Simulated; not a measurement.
Some atoms of an NVE trajectory of MoSi2 (C11b type), cell Si36Mo18, started from the crystal, held near 7 GPa [in the run: it stayed crystalline; mean temperature 309 K (target 300 K); density 6.36 g/cm³]; time step 2.0 fs, velocity Verlet. The numbers are results of PBE (plane waves, PAW), not measurements. On the run's last frame a denser k-mesh moved the forces by 0.049 eV/Å rms, the static pressure by 0.14 GPa and the free energy by 3 meV/atom, which is about how far such values are converged.

```csv
atom,mass (u),x y z (Å),v (Å/fs),F (eV/Å)
Si32,28.085,2.96287 6.48229 2.65519,0.007462 0.003122 -0.003232,0.0250 -0.5771 -0.3137
Si34,28.085,4.60637 7.87561 6.46964,0.003883 -0.000334 -0.000645,-0.5376 1.2557 0.5009
Si43,28.085,7.68918 4.78542 1.35684,0.000665 0.003051 -0.001150,0.8569 -0.1941 -1.0020
Si49,28.085,7.75341 8.05507 1.26708,-0.005589 -0.002638 0.005379,-0.3703 -0.7319 -0.1760
```

### Question
Give their positions one step later.

### Answer
x' = x + vΔt + FΔt²/(2m), with 1 eV/(Å·u) = 0.0096485 Å/fs².
| atom | x' y' z' (Å) |
|---|---|
| Si32 | 2.97781 6.48813 2.64851 |
| Si34 | 4.61377 7.87580 6.46870 |
| Si43 | 7.69110 4.79139 1.35385 |
| Si49 | 7.74197 8.04929 1.27772 |
